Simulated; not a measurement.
Terminations of the (110) surface of bcc Nb, measured from the surface 'clean 1x1'. Atoms come from or go to: Au: fcc Au, Co: hcp Co, ferromagnetic, Ga: alpha gallium, Hf: hcp Hf, Mn: fcc-type Mn, layered antiferromagnet, N: ½ N2(g), Nb: bcc Nb, Pb: fcc Pb, Ru: hcp Ru, Sc: hcp Sc, Si: silicon. ΔE is the energy of forming the row's surface from that one (negative: more stable at these reservoirs); the vacuum level's shift is aligned on the shared bottom. No zero-point or thermal terms. These are constructed structures in small cells; real faces may alloy, dewet or reconstruct in larger ones, and not all known structures of the face are among them. Slabs of about 11 Å with all that they carry, Fermi-Dirac smearing of 0.1 eV. Bottom of the slabs: a bare face, its two planes held. Relaxed from the named starts with such symmetry as they have, on meshes of like density; energies extrapolated to zero smearing; no spin-orbit coupling, no U. Spin-polarised runs, if any, are marked in brackets, and their order is one that fits the cell; the others ran without spin. A dash marks a value that is undefined for that row (no clear gap, or no work function of a gapped slab) or was not read reliably on its mesh.

All values below come from PBE (plane waves to 420 eV, PAW).

```json
[
 {"surface": "a layer of Hf in place of the second plane", "atoms added per 1x1": "+1 Hf, -1 Nb", "ΔE per 1x1 (eV)": "0.35", "shift of the vacuum level (eV)": "0.15", "work function (eV)": "4.64"},
 {"surface": "a layer of Sc in place of the second plane", "atoms added per 1x1": "-1 Nb, +1 Sc", "ΔE per 1x1 (eV)": "…", "shift of the vacuum level (eV)": "0.21", "work function (eV)": "4.70"},
 {"surface": "a layer of Si in place of the second plane", "atoms added per 1x1": "-1 Nb, +1 Si", "ΔE per 1x1 (eV)": "-0.51", "shift of the vacuum level (eV)": "0.22", "work function (eV)": "4.72"},
 {"surface": "a cell of two sites (a+b, b-a) surface alloy, Mn on one Nb site of the top plane [spin, 2.0 μB a cell]", "atoms added per 1x1": "+0.5 Mn, -0.5 Nb", "ΔE per 1x1 (eV)": "…", "shift of the vacuum level (eV)": "-0.35", "work function (eV)": "4.13"},
 {"surface": "a cell of two sites (a+b, b-a) surface alloy, Pb on one Nb site of the top plane", "atoms added per 1x1": "-0.5 Nb, +0.5 Pb", "ΔE per 1x1 (eV)": "-0.39", "shift of the vacuum level (eV)": "-0.52", "work function (eV)": "3.97"},
 {"surface": "a cell of two sites (a+b, b-a) layer of N, one a cell, on the site that continues the host's stacking (2 N–Nb bonds formed)", "atoms added per 1x1": "+0.5 N", "ΔE per 1x1 (eV)": "-0.90", "shift of the vacuum level (eV)": "0.12", "work function (eV)": "4.61"},
 {"surface": "a pseudomorphic layer of Ru in the host's stacking", "atoms added per 1x1": "+1 Ru", "ΔE per 1x1 (eV)": "0.04", "shift of the vacuum level (eV)": "-0.11", "work function (eV)": "4.39"},
 {"surface": "a cell of two sites (a+b, b-a) surface alloy, Au on one Nb site of the top plane", "atoms added per 1x1": "+0.5 Au, -0.5 Nb", "ΔE per 1x1 (eV)": "…", "shift of the vacuum level (eV)": "-0.25", "work function (eV)": "4.24"},
 {"surface": "a pseudomorphic layer of Co in the host's stacking [spin, 1.5 μB a cell]", "atoms added per 1x1": "+1 Co", "ΔE per 1x1 (eV)": "…", "shift of the vacuum level (eV)": "-0.43", "work function (eV)": "4.06"},
 {"surface": "a layer of Mn in place of the third plane [spin, 0.5 μB a cell]", "atoms added per 1x1": "+1 Mn, -1 Nb", "ΔE per 1x1 (eV)": "0.17", "shift of the vacuum level (eV)": "0.08", "work function (eV)": "4.54"},
 {"surface": "a layer of Ga in place of the second plane", "atoms added per 1x1": "+1 Ga, -1 Nb", "ΔE per 1x1 (eV)": "…", "shift of the vacuum level (eV)": "0.42", "work function (eV)": "4.91"},
 {"surface": "clean 1x1", "atoms added per 1x1": "none", "ΔE per 1x1 (eV)": "0.00", "shift of the vacuum level (eV)": "0.00", "work function (eV)": "4.49"}
]
```

Task: Fill in the missing entries.

Result: 
- a layer of Sc in place of the second plane, ΔE per 1x1 (eV): 0.51
- a cell of two sites (a+b, b-a) surface alloy, Mn on one Nb site of the top plane [spin, 2.0 μB a cell], ΔE per 1x1 (eV): 0.10
- a cell of two sites (a+b, b-a) surface alloy, Au on one Nb site of the top plane, ΔE per 1x1 (eV): -0.40
- a pseudomorphic layer of Co in the host's stacking [spin, 1.5 μB a cell], ΔE per 1x1 (eV): 0.20
- a layer of Ga in place of the second plane, ΔE per 1x1 (eV): -0.14
